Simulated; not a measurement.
Al₄C₃ (R-3m, No. 166) was calculated with PBE-D3(BJ) (PAW).

Numerical settings: plane-wave cutoff 520 eV, scalar-relativistic PAW data made under PBE.

Computed at the level's own relaxed cell.

Problem. Predict the equilibrium volume per atom, lattice constant a and lattice parameter c.

Solution. 
- equilibrium volume per atom = 11.38 Å³/atom
- lattice constant a = 3.328 Å
- lattice parameter c = 24.905 Å

Note: the bulk modulus comes from volumes at which shape and atoms were relaxed.

Static lattice: no zero-point or thermal effects.

The result took roughly 8 core-minutes.
